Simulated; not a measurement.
# AlN, response to strain

The parent structure is AlN in the wurtzite structure (space group P6_3mc, No. 186).

```yaml
crystal:
  lattice:
    - [3.13030, 0.00000, 0.00000]
    - [-1.56515, 2.71092, 0.00000]
    - [0.00000, 0.00000, 5.01801]
  atoms:
    - { symbol: Al, position: [0.66667, 0.33333, 0.00337] }
    - { symbol: Al, position: [0.33333, 0.66667, 0.50337] }
    - { symbol: N, position: [0.66667, 0.33333, 0.62183] }
    - { symbol: N, position: [0.33333, 0.66667, 0.12183] }
```

Cartesian axes are those of the cell as printed.

Strains are applied to the cell and any free atomic positions relax; under biaxial strain the out-of-plane vector relaxes too.

The values are results of plane-wave PAW DFT at the PBE level (unnamed code 420 eV), no spin-orbit coupling, not measurements.

Candidates:
(a) uniaxial strain ε_zz = −4.66 %
(b) biaxial strain +0.63 %, plane normal [001], relaxed out of plane
(c) isotropic strain −1.98 %
(d) uniaxial strain ε_xx = −2.75 %
(e) isotropic strain +0.32 %

Base values:

| Quantity | Value |
|---|---|
| Band gap | 4.03 eV |

Task: Order them by band gap, lowest first.

Result: (b) biaxial strain +0.63 %, plane normal [001], relaxed out of plane (3.91 eV), (e) isotropic strain +0.32 % (3.95 eV), (a) uniaxial strain ε_zz = −4.66 % (4.15 eV), (d) uniaxial strain ε_xx = −2.75 % (4.32 eV), (c) isotropic strain −1.98 % (4.56 eV)

No phonon test of stability was made.
